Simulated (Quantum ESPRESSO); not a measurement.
**Worked example: self-consistent single point of a (111) slab of Na2Te (cut from a parent of space group no. 225; 6 atoms in the cell) in Quantum ESPRESSO**

Method: LDA (PZ), GBRV 1.5 ultrasoft (LDA) pseudopotentials (plane waves; Quantum ESPRESSO 7.5).

The input file:

```fortran
&control
    calculation = 'scf'
    prefix = 'run'
    outdir = './out'
    pseudo_dir = './'
    tprnfor = .true.
    tstress = .true.
/
&system
    ibrav = 0
    nat = 6
    ntyp = 2
    ecutwfc = 40
    ecutrho = 200
    occupations = 'smearing'
    smearing = 'fermi-dirac'
    degauss = 0.00147
/
&electrons
    conv_thr = 1.0d-10
    mixing_beta = 0.3
/
ATOMIC_SPECIES
Na    22.9898  na_lda_v1.5.uspp.F.UPF
Te   127.6000  te_lda_v1.uspp.F.UPF
ATOMIC_POSITIONS bohr
Na    0.0000000000    0.0000000000   13.2280823373
Na    9.7381800971    5.6223409005   17.2036769805
Na    4.8690900485    2.8111704502   21.1793100067
Na    0.0000000000    0.0000000000   25.1549046498
Te    4.8690900485    2.8111704502   15.2158988504
Te    9.7381800971    5.6223409005   23.1670881368
K_POINTS automatic
3 3 1  0 0 0
CELL_PARAMETERS angstrom
   5.1532229831     0.0000000000     0.0000000000
   2.5766114915     4.4628220147     0.0000000000
   0.0000000000     0.0000000000    20.3114020000
```

Output (repeated stretches shortened):

```
     Message from routine setup:
     using ibrav=0 with symmetry is DISCOURAGED, use correct ibrav instead
     G-vector sticks info
     --------------------
     sticks:   dense  smooth     PW     G-vecs:    dense   smooth      PW
     Sum        1285    1039    301               150233   107705   16439

     bravais-lattice index     =            0
     lattice parameter (alat)  =       9.7382  a.u.
     unit-cell volume          =    3152.2816 (a.u.)^3
     number of atoms/cell      =            6
     number of atomic types    =            2
     number of electrons       =        48.00
     number of Kohn-Sham states=           29
     kinetic-energy cutoff     =      40.0000  Ry
     charge density cutoff     =     200.0000  Ry
     scf convergence threshold =      1.0E-10
     mixing beta               =       0.3000
     number of iterations used =            8  plain     mixing
     Exchange-correlation= SLA  PZ   NOGX NOGC
                           (   1   1   0   0   0   0   0)

     crystal axes: (cart. coord. in units of alat)
               a(1) = (   1.000000   0.000000   0.000000 )
               a(2) = (   0.500000   0.866025   0.000000 )
               a(3) = (   0.000000   0.000000   3.941495 )

     reciprocal axes: (cart. coord. in units 2 pi/alat)
               b(1) = (  1.000000 -0.577350  0.000000 )
               b(2) = (  0.000000  1.154701  0.000000 )
               b(3) = (  0.000000  0.000000  0.253711 )

     ./na_lda_v1.5.uspp.F.UPF
     Pseudo is Ultrasoft, Zval =  9.0
     Using radial grid of  819 points,  5 beta functions with:
     Q(r) pseudized with  8 coefficients,  rinner =    1.250   1.250   1.250
                                                       1.250   1.250

     ./te_lda_v1.uspp.F.UPF
     Pseudo is Ultrasoft + core correction, Zval =  6.0
     Using radial grid of  891 points,  5 beta functions with:
     Q(r) pseudized with  6 coefficients,  rinner =    1.800   1.800   1.800
                                                       1.800   1.800

     atomic species   valence    mass     pseudopotential
     Na                9.00    22.98980     Na( 1.00)
     Te                6.00   127.60000     Te( 1.00)

     12 Sym. Ops., with inversion, found

   Cartesian axes

     site n.     atom                  positions (alat units)
         1        Na     tau(   1) = (   0.0000000   0.0000000   1.3583731  )
         2        Na     tau(   2) = (   1.0000000   0.5773503   1.7666214  )
         3        Na     tau(   3) = (   0.5000000   0.2886751   2.1748735  )
         4        Na     tau(   4) = (   0.0000000   0.0000000   2.5831217  )
         5        Te     tau(   5) = (   0.5000000   0.2886751   1.5624992  )
         6        Te     tau(   6) = (   1.0000000   0.5773503   2.3789957  )

     number of k points=     3  Fermi-Dirac smearing, width (Ry)=  0.0015
                       cart. coord. in units 2pi/alat
        k(    1) = (   0.0000000   0.0000000   0.0000000), wk =   0.2222222
        k(    2) = (   0.0000000   0.3849002   0.0000000), wk =   1.3333333
        k(    3) = (   0.3333333  -0.5773503   0.0000000), wk =   0.4444444

     Dense  grid:   150233 G-vectors     FFT dimensions: (  45,  45, 180)

     Smooth grid:   107705 G-vectors     FFT dimensions: (  40,  40, 160)

     Initial potential from superposition of free atoms

     starting charge      47.9776, renormalised to      48.0000

     negative rho (up, down):  6.208E-04 0.000E+00

     Self-consistent Calculation

     iteration #  1     ecut=    40.00 Ry     beta= 0.30
     Davidson diagonalization with overlap
     ethr =  1.00E-02,  avg # of iterations =  5.3

     Threshold (ethr) on eigenvalues was too large:
     Diagonalizing with lowered threshold

     Davidson diagonalization with overlap
     ethr =  6.17E-04,  avg # of iterations =  1.3

     negative rho (up, down):  4.308E-04 0.000E+00

     total energy              =    -433.93235776 Ry
     estimated scf accuracy    <       0.29094983 Ry

     iteration #  2     ecut=    40.00 Ry     beta= 0.30
     Davidson diagonalization with overlap
     ethr =  6.06E-04,  avg # of iterations =  4.7

     negative rho (up, down):  2.986E-04 0.000E+00

     total energy              =    -433.94119181 Ry
     estimated scf accuracy    <       0.04888169 Ry

     iteration #  3     ecut=    40.00 Ry     beta= 0.30
     Davidson diagonalization with overlap
     ethr =  1.02E-04,  avg # of iterations =  7.0

     negative rho (up, down):  2.057E-04 0.000E+00

     total energy              =    -433.94629057 Ry
     estimated scf accuracy    <       0.00707732 Ry

   [... 9 blocks of this kind left out ...]

     iteration # 13     ecut=    40.00 Ry     beta= 0.30
     Davidson diagonalization with overlap
     ethr =  2.56E-13,  avg # of iterations =  4.0

     negative rho (up, down):  2.853E-05 0.000E+00

     total energy              =    -433.94660723 Ry
     estimated scf accuracy    <          1.4E-10 Ry

     iteration # 14     ecut=    40.00 Ry     beta= 0.30
     Davidson diagonalization with overlap
     ethr =  2.56E-13,  avg # of iterations =  2.7

     negative rho (up, down):  2.959E-05 0.000E+00

     End of self-consistent calculation

          k = 0.0000 0.0000 0.0000 ( 13433 PWs)   bands (ev):

   -52.7546 -52.7546 -52.0946 -52.0931 -25.2828 -25.2828 -25.2350 -25.2350
   -25.2350 -25.2350 -24.6049 -24.6049 -24.6041 -24.5950 -24.5945 -24.5945
   -10.7987 -10.6832  -2.9822  -2.1043  -1.7648  -1.7648  -1.6651  -1.6651
     0.2120   1.0082   1.8347   1.9549   2.7655

          k = 0.0000 0.3849 0.0000 ( 13491 PWs)   bands (ev):

   -52.7546 -52.7546 -52.0943 -52.0934 -25.2828 -25.2828 -25.2359 -25.2359
   -25.2352 -25.2352 -24.6079 -24.6061 -24.6060 -24.5938 -24.5935 -24.5926
   -10.6601 -10.5922  -3.0716  -2.9776  -2.4363  -2.0575  -1.8747  -1.8671
     1.4092   1.6241   2.0692   2.4612   2.9957

          k = 0.3333-0.5774 0.0000 ( 13422 PWs)   bands (ev):

   -52.7545 -52.7545 -52.0938 -52.0938 -25.2827 -25.2827 -25.2360 -25.2360
   -25.2356 -25.2356 -24.6077 -24.6077 -24.6073 -24.5933 -24.5924 -24.5924
   -10.5663 -10.5663  -2.9838  -2.9076  -2.9076  -2.6928  -1.9789  -1.9789
     2.0191   2.5803   2.6610   2.6610   3.1412

     the Fermi energy is    -1.0569 ev

!    total energy              =    -433.94660723 Ry
     estimated scf accuracy    <          2.7E-11 Ry
     smearing contrib. (-TS)   =      -0.00000000 Ry
     internal energy E=F+TS    =    -433.94660723 Ry

     The total energy is F=E-TS. E is the sum of the following terms:
     one-electron contribution =   -1173.17469726 Ry
     hartree contribution      =     588.76317672 Ry
     xc contribution           =     -84.68126942 Ry
     ewald contribution        =     235.14618273 Ry

     convergence has been achieved in  14 iterations

     negative rho (up, down):  2.959E-05 0.000E+00

     Forces acting on atoms (cartesian axes, Ry/au):

     atom    1 type  1   force =     0.00000000    0.00000000    0.01148029
     atom    2 type  1   force =     0.00000000   -0.00000000    0.00146465
     atom    3 type  1   force =    -0.00000000    0.00000000   -0.00146465
     atom    4 type  1   force =     0.00000000    0.00000000   -0.01148029
     atom    5 type  2   force =     0.00000000    0.00000000   -0.00484169
     atom    6 type  2   force =     0.00000000    0.00000000    0.00484169

     Total force =     0.017742     Total SCF correction =     0.000019

     negative rho (up, down):  2.959E-05 0.000E+00
          total   stress  (Ry/bohr**3)                   (kbar)     P=       -7.76
  -0.00006246  -0.00000000   0.00000000           -9.19       -0.00        0.00
  -0.00000000  -0.00006246   0.00000000           -0.00       -9.19        0.00
   0.00000000   0.00000000  -0.00003335            0.00        0.00       -4.91

   JOB DONE.
```

The run converged in 14 iterations.

The starting cell comes from a database of computed structures (which also holds hypothetical and non-ambient phases and stackings), without a prior relaxation at this level. The slab is cut from that crystal, and its faces are unrelaxed. Its lattice was rescaled by up to half a per cent. Spin polarisation is off, though cut faces can carry moments; a gap of a slab can lie between surface states.

Cost on one core of a shared machine: roughly 60 s.
